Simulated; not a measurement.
Starting structure for Cu on the 1x1 (100) surface of cubic SrTiO3 (a phase of room or higher temperature, not the 0 K ground state) (cut with top plane 2 O + Ti), one in a 1x1 cell, started at the site 'hollow O-O-Ti'.

Host crystal: cubic SrTiO3, with a band gap (PBE, scalar-relativistic without spin-orbit coupling).

```yaml
crystal:
  lattice:
    - [3.93679, 0.00000, 0.00000]
    - [0.00000, 3.93679, 0.00000]
    - [0.00000, 0.00000, 27.00000]
  atoms:
    - { symbol: O, position: [0.00000, 0.50000, 0.35501] }
    - { symbol: O, position: [0.50000, 0.00000, 0.35501] }
    - { symbol: Ti, position: [0.50000, 0.50000, 0.35833] }
    - { symbol: O, position: [0.50000, 0.50000, 0.42677] }
    - { symbol: Sr, position: [0.00000, 0.00000, 0.42244] }
    - { symbol: O, position: [0.00000, 0.50000, 0.50000] }
    - { symbol: O, position: [0.50000, 0.00000, 0.50000] }
    - { symbol: Ti, position: [0.50000, 0.50000, 0.50000] }
    - { symbol: O, position: [0.50000, 0.50000, 0.57323] }
    - { symbol: Sr, position: [0.00000, 0.00000, 0.57756] }
    - { symbol: O, position: [0.00000, 0.50000, 0.64499] }
    - { symbol: O, position: [0.50000, 0.00000, 0.64499] }
    - { symbol: Ti, position: [0.50000, 0.50000, 0.64167] }
    - { symbol: Cu, position: [0.25000, 0.25000, 0.73981] }
```

Level of theory: PBE (plane waves to 420 eV, PAW).

Model: 14-atom slab, 7.8 Å thick at the start under the adsorbate (thin: gaps and levels are the slab's own), 6x6x1 mesh, Fermi-Dirac 0.01 eV, dipole correction, 5 atoms held, the rest relaxed; symmetry of the start imposed; spin-polarised, no spin-orbit, no U, no dispersion correction. Held atoms (counted from 1): 1, 2, 3, 4, 5.

Problem. Which atoms move most when this structure relaxes, how far, and what energy is gained?

Solution. the energy falls by 0.65 eV. The run ends with a moment of 0.3 μB a cell, a value that depends on the mesh. At the end Cu is bonded most closely to two O at 2.09 Å; the nearest Ti is at 2.84 Å and Sr at 3.34 Å. In PBE this end state is, or lies within 0.03 eV of, the lowest of the starts that converged. Moves over a fifth of the largest (Å, atoms counted from 1):

```tsv
atom	Δx	Δy	Δz
Cu14	-0.76	-0.76	-1.32
```

Path of the relaxation:

| step | E − E_final (eV) | largest force component (eV/Å) |
|---|---|---|
| 1 | 0.653 | 0.719 |
| 3 | 0.496 | 0.463 |
| 6 | 0.132 | 0.303 |
| 8 | 0.047 | 0.630 |
| 11 | 0.008 | 0.110 |
| 13 | 0.004 | 0.085 |
| 17 | 0.001 | 0.063 |
| 19 | 0.000 | 0.029 |
